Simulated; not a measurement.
Data:

```xyz
2
Lattice="3.9042 0.0000 0.0000 1.9521 3.3811 0.0000 1.9521 -1.1270 3.1506" Properties=species:S:1:pos:R:3 pbc="T T T"
P      3.9042     0.0000     2.3682
Al     0.0000     0.0000    -0.0052
```

No spin polarisation.

Calculations: r2SCAN (PAW, without spin-orbit coupling). k-mesh 10×10×10 (Γ-centred); smearing 0.05 eV (Fermi–Dirac).

Q: Predict the gap character and smallest direct gap.

A: 
* **Gap character**: indirect, Γ → F
* **Smallest direct gap**: 3.72 eV

The cells carry an imposed strain or load. No phonon test of stability was made. The cell was made from AlP in the zinc blende structure (space group F-43m, No. 216) by this change: biaxial strain +0.78 %, plane normal [111], relaxed out of plane.
